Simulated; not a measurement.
Reference: puckered (black-phosphorus-type) monolayer As, PBE, rigid bands (plane waves, PAW, scalar-relativistic); axes and stresses refer to this cell.

```yaml
crystal:
  lattice:
    - [4.76996, 0.00000, 0.00000]
    - [0.00000, 3.67829, 0.00000]
    - [0.00000, 0.00000, 18.28068]
  atoms:
    - { symbol: As, position: [0.57188, 0.00000, 0.56549] }
    - { symbol: As, position: [0.92812, 0.50000, 0.56549] }
    - { symbol: As, position: [0.42812, 0.00000, 0.43451] }
    - { symbol: As, position: [0.07188, 0.50000, 0.43451] }
```

* **hole conductivity mass**: 0.180 mₑ
* **hole mass along y**: 0.40 mₑ
* **electron conductivity mass**: 0.41 mₑ

Problem. Change: uniaxial strain xx +2 %, other axes clamped. What happens to hole conductivity mass, hole mass along y, electron conductivity mass?

Solution. hole conductivity mass goes up to 0.27 mₑ; hole mass along y goes up to 0.81 mₑ; electron conductivity mass moves little, to 0.40 mₑ.

Problem. Change: uniaxial strain xx +4 %, other axes clamped. What happens to hole conductivity mass, hole mass along y, electron conductivity mass?

Solution. hole conductivity mass rises to 0.37 mₑ; hole mass along y increases to 1.93 mₑ; electron conductivity mass falls to 0.38 mₑ.

Problem. Change: uniaxial strain xx -2 %, other axes clamped. What happens to hole conductivity mass, hole mass along y, electron conductivity mass?

Solution. hole conductivity mass falls to 0.147 mₑ; hole mass along y decreases to 0.31 mₑ; electron conductivity mass moves little, to 0.42 mₑ.

Problem. Change: uniaxial strain yy +2 %, other axes clamped. What happens to hole conductivity mass, hole mass along y, electron conductivity mass?

Solution. hole conductivity mass shrinks to 0.168 mₑ; hole mass along y decreases to 0.36 mₑ; electron conductivity mass decreases to 0.100 mₑ.

Problem. Change: uniaxial strain yy +4 %, other axes clamped. What happens to hole conductivity mass, hole mass along y, electron conductivity mass?

Solution. hole conductivity mass shrinks to 0.155 mₑ; hole mass along y shrinks to 0.33 mₑ; electron conductivity mass decreases to 0.098 mₑ.

Problem. Change: uniaxial strain yy -2 %, other axes clamped. What happens to hole conductivity mass, hole mass along y, electron conductivity mass?

Solution. hole conductivity mass increases to 0.192 mₑ; hole mass along y rises to 0.46 mₑ; electron conductivity mass decreases to 0.36 mₑ.

Masses are for dilute carriers at 300 K, harmonic means over directions unless an axis is named. Spin-orbit coupling is left out. The structure type is held under load, also where the real crystal would transform.
